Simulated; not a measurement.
Consider a (10-10) superlattice of 6 layers of GaP and 2 of AlAs (both in the wurtzite type), in-plane lattice that of AlAs; the cell holds Ga12P12Al4As4 (GaP and AlAs held in this type, which need not be the stable form).

Level of theory: PBE (plane waves to 420 eV, PAW). Spin–orbit coupling is left out; PBE gaps are too small against experiment. Its k-point mesh 6×4×1, Fermi–Dirac width 0.01 eV.

Task: Predict its period and gap.

Result: period: 26.79 Å
in-plane lattice vector: 4.042 Å
strain of bulk GaP held on this lattice, in plane and along the normal: +4.12 and +3.86 %, then -1.83 %
PBE gap of the superlattice over the mesh and listed points off it: 0.97 eV
